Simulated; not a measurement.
The parent structure is AlAs in the zinc blende structure (space group F-43m, No. 216; a = 5.678 Å).

Calculations: r2SCAN, no SOC.

Before the change:

```
Quantity                                 Value
-----------------------------  ---------------
Width of the top valence band          2.85 eV
Gap character                  indirect, Γ → X
```

Now apply this change: full substitution Al → In; the structure is relaxed again.

Tabulated Pauling electronegativity and covalent radius: Al 1.61, 1.21 Å; In 1.78, 1.42 Å.

Task: What happens to the width of the top valence band and gap character?

Result: The width of the top valence band falls by 0.05 eV (2.85 eV → 2.80 eV); the gap character changes from indirect, Γ → X to direct at Γ.

Gaps are read on the SCF mesh and a high-symmetry path. No phonon test of stability was made. The zero or small gap of InAs can change with the level of theory.
